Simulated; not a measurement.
Consider Li2O2 (space group P6_3/mmc, No. 194; a = 3.1231 Å, c = 7.5647 Å; with O–O pairs, as in a peroxide).

One thing is altered: a hydrostatic pressure of 10 GPa.

Levels (PAW): PBEsol (420 eV, no spin-orbit coupling); r2SCAN (500 eV, no spin-orbit coupling); HSE06 (420 eV, no spin-orbit coupling).

One geometry, relaxed with PBEsol, under each level:

| level | band gap | lowest conduction level above the VBM at special points | pressure |
|---|---|---|---|
| PBEsol | 2.34 eV | Γ 2.34 eV; M 3.19 eV; L 3.44 eV; H 3.52 eV | 9.98 GPa |
| r2SCAN | [?] | [?] | [?] |
| HSE06 | 4.72 eV | Γ 4.72 eV; M 5.63 eV; L 5.97 eV | – |

Question: Give the withheld r2SCAN results.

Answer: 
- r2SCAN, band gap: 3.06 eV
- r2SCAN, lowest conduction level above the VBM at special points: Γ 3.06 eV; M 3.93 eV; L 4.22 eV; H 4.30 eV
- r2SCAN, pressure: 10.23 GPa

Single points use the geometry relaxed with PBEsol. Their cutoffs differ, which shifts pressures a little. HSE06 was sampled on its mesh, a few special points and the semilocal edge points, so its gap is an upper bound. Load acts through the strain it causes; cell and atoms are relaxed under it. Stability against distortions was not tested. Competing high-pressure phases were not computed.
